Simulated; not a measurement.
```xyz
64
Lattice="8.5909 0.0000 0.0000 0.0000 8.5861 -0.0009 0.0000 -0.0009 8.5892" Properties=species:S:1:pos:R:3 pbc="T T T"
Zn     4.2930    -0.0058    -0.0022
Zn     6.4432     2.1490     0.0004
Zn     6.4432    -0.0046     2.1468
Zn     0.0024    -0.0058    -0.0022
Zn     2.1477     2.1488     0.0002
Mg     4.2955     4.2880     0.0001
Mg     6.4432     6.4455     0.0008
Zn     2.1477    -0.0021     2.1455
Zn     4.2959     2.1491     2.1469
Mg     6.4432     4.2879     2.1472
Zn     4.2954    -0.0027     4.2957
Zn     6.4432     2.1493     4.2934
Zn     6.4432    -0.0053     6.4417
Mg     0.0000     4.2880     0.0001
Mg     2.1477     6.4451     0.0005
Zn    -0.0005     2.1491     2.1469
Mg     2.1477     4.2877     2.1468
Mg     4.2930     6.4462     2.1497
Zn     0.0000    -0.0027     4.2957
Zn     2.1477     2.1446     4.2924
Mg     4.2960     4.2869     4.2939
Mg     6.4432     6.4456     4.2933
Mg     2.1477     0.0103     6.4389
Zn     4.2960     2.1482     6.4414
Mg     6.4432     4.2870     6.4414
Mg     0.0024     6.4462     2.1497
Mg    -0.0006     4.2869     4.2939
Zn     2.1477     6.4334     4.2986
Zn    -0.0006     2.1482     6.4414
Mg     2.1477     4.2882     6.4423
Mg     4.2951     6.4445     6.4395
Mg     0.0003     6.4445     6.4395
O      6.4432     2.1657     2.1456
O      0.0026     4.3201     2.1489
O     -0.0033     2.1687     4.2932
O      2.1477     2.1658     2.1447
O      4.2929     4.3201     2.1489
O      6.4432     6.4161     2.1454
O      0.0045    -0.0226     2.1493
O      4.2987     2.1687     4.2932
O      6.4432     4.3160     4.2950
O     -0.0280     6.4119     4.2932
O      6.4432     2.1647     6.4429
O      0.0035     4.3198     6.4398
O     -0.0022     2.1686     0.0005
O      2.1477     6.4152     2.1208
O      4.2909    -0.0226     2.1493
O      2.1477     4.2907     4.2963
O      4.3234     6.4119     4.2932
O      6.4432    -0.0190     4.2971
O      2.1477     2.1472     6.4430
O      4.2919     4.3198     6.4398
O      6.4432     6.4152     6.4431
O      0.0263    -0.0240     6.4391
O      4.2976     2.1686     0.0005
O      6.4432     4.3184    -0.0010
O     -0.0031     6.4131     0.0010
O      2.1477    -0.0008     4.3158
O      2.1477     6.4416     6.4687
O      4.2692    -0.0240     6.4391
O      2.1477     4.3172    -0.0021
O      4.2986     6.4131     0.0010
O      6.4432    -0.0209    -0.0026
O      2.1477    -0.0192    -0.0248
```

The mixing enthalpy is taken against the end members in the rock salt type (which need not be the stable form of ZnO), relaxed in the same cell and mesh.

Calculation: PBE (plane waves to 420 eV, PAW). No spin–orbit coupling; PBE gaps are too small against experiment. Its k-point mesh 2×2×2 shifted by 0.5, 0.5, 0.5, Fermi–Dirac width 0.01 eV.

**Question.** Give the composition and order of this alloy cell, and its volume, bond lengths, mixing enthalpy and gap.

**Answer.** A 64-atom cell of (Mg,Zn)O started in the rock salt structure, site fractions Mg 0.500, Zn 0.500, short-range order +0.23 in the first shell of the mixed sites (0 is random, a negative value favours unlike neighbours), space group Pm at the end.
```
Quantity                                                                                               Result
----------------------------------------------------------  -------------------------------------------------
volume per atom                                                                                       9.90 Å³
O–Zn bonds                                                       2.156 Å on average, from 2.143 to 2.178 (96)
Mg–O bonds                                                       2.138 Å on average, from 2.117 to 2.155 (96)
mixing enthalpy per site of the mixed sublattice                                                       -5 meV
departure of the mean lattice parameter from Vegard's line  under 0.15 %, inside the noise of the relaxations
PBE gap over the mesh and listed points off it                                                        1.87 eV
```
